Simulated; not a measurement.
H interstitial started at a bond centre in metastable 2H silicon carbide: one set of geometries, relaxed with PBE, evaluated (PAW, plane waves to 420 eV, 500 eV under r2SCAN) with PBE, r2SCAN.

Set-up: 96-site cell; 2×2×2 shifted k-points; start: bond centre of Si and C, 1.89 Å; relaxed: H bound to one C at 1.12 Å at charge +1, but moved to a site with three nearest Si at 1.92 Å at charge 0 and 1.78 Å at charge −1; charged states image-corrected; finite-size errors of tenths of an eV; flagged in the runs: a host whose relaxation on this sampling wasn't shown to rest.

| quantity | PBE | r2SCAN |
|---|---|---|
| host gap (eV) | 2.31 | 2.68 |
| ε(+1/0) above the VBM (eV), not thermodynamic with PBE or r2SCAN | 1.63 | 1.82 |
| ε(0/−1) above the VBM (eV), not thermodynamic with PBE or r2SCAN | 0.72 | 0.83 |
| neutral formation energy against H2 molecule in a box (eV) | 2.81 | 2.96 |
| largest moment on one atom at charge 0 (μB) | 0.37 | 0.42 |

PBE narrows the gap by 0.37 eV against r2SCAN, the highest level run, and puts the levels 0.15 eV lower above the valence-band maximum on average.

The program is an electronic-structure code.
